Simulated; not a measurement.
Starting structure for a constructed model of the (111) surface of fcc Ni, ferromagnetic, (√3x√3)R30° surface alloy, Sb on one Ni site of the top plane (bottom of the slab: a bare face, its two planes held).

```
CELL_PARAMETERS angstrom
      3.73286     2.15517     0.00000
     -3.73286     2.15517     0.00000
      0.00000     0.00000    26.50000
ATOMIC_POSITIONS crystal
  Ni 0.00000 0.66667 0.30774
  Ni 0.33333 0.33333 0.30774
  Ni 0.66667 0.00000 0.30774
  Ni 0.00000 0.33333 0.38442
  Ni 0.33333 0.00000 0.38442
  Ni 0.66667 0.66667 0.38442
  Ni 0.00000 0.00000 0.46110
  Ni 0.33333 0.66667 0.46110
  Ni 0.66667 0.33333 0.46110
  Ni 0.00000 0.66667 0.53777
  Ni 0.33333 0.33333 0.53777
  Ni 0.66667 0.00000 0.53777
  Ni 0.00000 0.33333 0.61445
  Ni 0.33333 0.00000 0.61445
  Ni 0.66667 0.66667 0.61445
  Sb 0.00000 0.00000 0.69226
  Ni 0.33333 0.66667 0.69226
  Ni 0.66667 0.33333 0.69226
```

Level of theory: PBE (plane waves to 420 eV, PAW).

Model: 18-atom slab, 10.2 Å thick at the start (thin: gaps and levels are the slab's own), 10x10x1 mesh, Fermi-Dirac 0.1 eV, dipole correction, 6 atoms held, the rest relaxed; symmetry of the start imposed; spin-polarised, no spin-orbit, no U. Held atoms (counted from 1): 1, 2, 3, 4, 5, 6.

Question: Which atoms move most when this structure relaxes, how far, and what energy is gained?

Answer: the energy falls by 0.36 eV. The run ends with a moment of 9.5 μB a cell. It is one candidate, not shown to be the stable structure of the face. Moves over a fifth of the largest (Å, atoms counted from 1):

| atom | Δx | Δy | Δz |
|---|---|---|---|
| Sb16 | 0.00 | 0.00 | 0.43 |

Path of the relaxation:

```tsv
step	E − E_final (eV)	largest force component (eV/Å)
1	0.357	2.112
2	0.141	1.066
3	0.027	0.301
4	0.000	0.027
5	0.000	0.002
```
